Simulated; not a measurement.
Consider this model of liquid or glassy (it is in mid-quench) Si$_{20}$O$_{30}$C$_{10}$H$_{20}$. The frame is taken from the quench, at a set temperature of 1595 K (mean kinetic temperature of the ramp that ends there 1691 K), run with the CHGNet potential and a short-range wall. O atoms were pushed apart under 1.9 Å during the dynamics, to hinder bonds among them. The volume is set by the preparation, not predicted. It is a model cell: composition and starting density were chosen by hand, and all elements were melted together. Levels lie close to the Fermi energy in this frame, and no moments were tried. The stretch lasted under a few ps.

```
CELL_PARAMETERS angstrom
     10.70471     0.00000     0.00000
      0.00000    10.70471     0.00000
      0.00000     0.00000    10.70471
ATOMIC_POSITIONS crystal
  Si 0.95861 0.90489 0.97192
  Si 0.54696 0.05905 0.30678
  Si 0.32498 0.51649 0.36346
  Si 0.83547 0.54570 0.48408
  Si 0.25733 0.96605 0.07549
  Si 0.02258 0.88210 0.36227
  Si 0.20577 0.55667 0.07839
  Si 0.92063 0.68481 0.14520
  Si 0.85769 0.30914 0.41943
  Si 0.01618 0.06101 0.10626
  Si 0.55685 0.01670 0.04547
  Si 0.24827 0.75176 0.50244
  Si 0.04023 0.27922 0.65085
  Si 0.57360 0.35126 0.10830
  Si 0.52490 0.80530 0.45373
  Si 0.56314 0.49451 0.56159
  Si 0.38636 0.23789 0.42677
  Si 0.40943 0.31726 0.89939
  Si 0.40677 0.66282 0.75066
  Si 0.76685 0.15079 0.20138
  O  0.52342 0.65409 0.34032
  O  0.71319 0.52987 0.57629
  O  0.81025 0.70031 0.40174
  O  0.05140 0.61924 0.09001
  O  0.23971 0.59823 0.45331
  O  0.90228 0.16587 0.11344
  O  0.37563 0.80993 0.42474
  O  0.11338 0.43540 0.69153
  O  0.29151 0.35534 0.39915
  O  0.18065 0.40404 0.08965
  O  0.52648 0.49602 0.02076
  O  0.50495 0.18819 0.33707
  O  0.04822 0.99409 0.24253
  O  0.41345 0.05857 0.06299
  O  0.50283 0.77363 0.73472
  O  0.56942 0.94373 0.39613
  O  0.92564 0.18880 0.79651
  O  0.14488 0.82495 0.42391
  O  0.59357 0.16332 0.95194
  O  0.88174 0.93831 0.83949
  O  0.23902 0.55594 0.23588
  O  0.50824 0.34719 0.55061
  O  0.70076 0.27187 0.13239
  O  0.19184 0.77878 0.76093
  O  0.47399 0.54441 0.67240
  O  0.16089 0.07582 0.02995
  O  0.86353 0.80609 0.03917
  O  0.81513 0.18997 0.33821
  O  0.94131 0.27231 0.52341
  O  0.95061 0.57319 0.57982
  C  0.41689 0.48627 0.94994
  C  0.66882 0.01692 0.20057
  C  0.87340 0.45202 0.33255
  C  0.80471 0.35803 0.89897
  C  0.33323 0.12058 0.54482
  C  0.37653 0.61172 0.91193
  C  0.48844 0.54211 0.38912
  C  0.27010 0.74623 0.69050
  C  0.51812 0.25785 0.99052
  C  0.87296 0.27156 0.83577
  H  0.73503 0.93744 0.18452
  H  0.32159 0.03635 0.48680
  H  0.13703 0.19918 0.70714
  H  0.38770 0.08236 0.62623
  H  0.29783 0.64690 0.97356
  H  0.97992 0.96779 0.48215
  H  0.10125 0.38039 0.05025
  H  0.69754 0.33636 0.89527
  H  0.17434 0.47583 0.64165
  H  0.93798 0.97994 0.77327
  H  0.95264 0.63810 0.64667
  H  0.83336 0.45778 0.94800
  H  0.57214 0.80541 0.78681
  H  0.47562 0.33736 0.63821
  H  0.79763 0.48167 0.26627
  H  0.40037 0.35598 0.76997
  H  0.92805 0.79899 0.26753
  H  0.24785 0.16327 0.58191
  H  0.83954 0.77343 0.44907
  H  0.98021 0.46617 0.31943
```

Method: PBE, scalar-relativistic without spin-orbit coupling (plane waves to 420 eV, PAW). Sampling: the zone centre alone; Fermi-Dirac width 0.1 eV; no spin polarisation. One k-point is coarse where levels lie close to the Fermi energy, as here: forces can move by some tenths of an eV/Å on a denser mesh.

Q: What static pressure (without the ions' kinetic part) does the frame have on this sampling and cutoff?

A: 1.68 GPa

Q: List the forces that the calculation returns.

A: 
```tsv
atom	Fx	Fy	Fz
Si1	-0.70	-0.75	-0.92
Si2	2.58	-7.15	-2.00
Si3	-1.66	-1.46	-2.97
Si4	-0.30	4.61	-1.50
Si5	2.63	0.26	0.01
Si6	-1.66	3.04	-1.10
Si7	-2.70	0.15	3.25
Si8	-0.29	0.05	-1.80
Si9	-5.43	0.85	-4.73
Si10	0.30	-0.77	-0.42
Si11	2.23	-0.55	-2.91
Si12	2.74	-1.70	-1.49
Si13	0.95	4.31	-0.33
Si14	-1.24	3.09	2.15
Si15	1.51	-1.90	0.73
Si16	-0.82	2.06	-3.86
Si17	0.60	2.19	1.52
Si18	-4.20	3.19	-1.17
Si19	0.80	-2.34	2.08
Si20	1.42	2.56	-2.79
O21	0.03	-0.82	0.19
O22	-1.31	-0.90	0.09
O23	0.31	-1.99	1.64
O24	0.13	0.41	-0.19
O25	-0.90	2.18	3.32
O26	0.98	-0.99	0.57
O27	-2.58	0.34	1.29
O28	-2.07	-3.88	0.78
O29	1.20	-0.50	-0.18
O30	-0.94	-1.01	-1.48
O31	-0.02	-0.17	1.27
O32	-2.57	5.86	1.91
O33	0.23	-0.42	1.04
O34	-3.82	-1.16	1.49
O35	2.09	2.44	0.48
O36	-1.14	-0.46	1.54
O37	3.53	-5.35	-2.81
O38	-0.76	0.07	-0.34
O39	-0.29	-2.23	1.01
O40	1.78	0.81	-1.62
O41	2.21	0.29	-0.14
O42	-0.29	-1.77	0.97
O43	0.96	0.38	1.40
O44	-2.67	1.60	2.34
O45	-0.13	0.21	0.32
O46	-1.54	1.72	1.29
O47	0.76	-1.51	1.15
O48	0.15	-0.82	0.93
O49	5.77	-1.94	6.07
O50	0.34	0.68	0.28
C51	2.70	0.81	-0.48
C52	0.38	1.44	-2.31
C53	1.40	0.96	1.70
C54	0.23	0.31	-0.75
C55	0.56	-0.11	-0.23
C56	0.54	-2.54	-0.65
C57	2.51	1.70	1.05
C58	0.32	-1.15	-3.92
C59	2.68	-3.23	-1.85
C60	-5.61	8.15	5.37
H61	-1.17	-0.18	0.86
H62	-0.74	-0.08	0.06
H63	0.25	-0.77	-0.17
H64	0.18	0.92	-0.71
H65	0.04	1.20	0.31
H66	-0.13	-0.91	-1.34
H67	0.47	-0.12	-0.03
H68	1.82	0.41	-0.03
H69	0.77	0.39	-1.27
H70	-1.45	-1.01	1.68
H71	-0.37	-1.14	-0.94
H72	-0.35	-2.97	-1.59
H73	-0.75	-0.46	-0.26
H74	-0.11	-0.64	-0.42
H75	0.97	-0.33	0.25
H76	-0.15	-0.69	-1.27
H77	1.16	0.21	1.10
H78	-0.23	-0.53	-0.15
H79	-0.54	-0.71	0.16
H80	-1.58	0.29	-0.52
```
(forces in eV/Å)
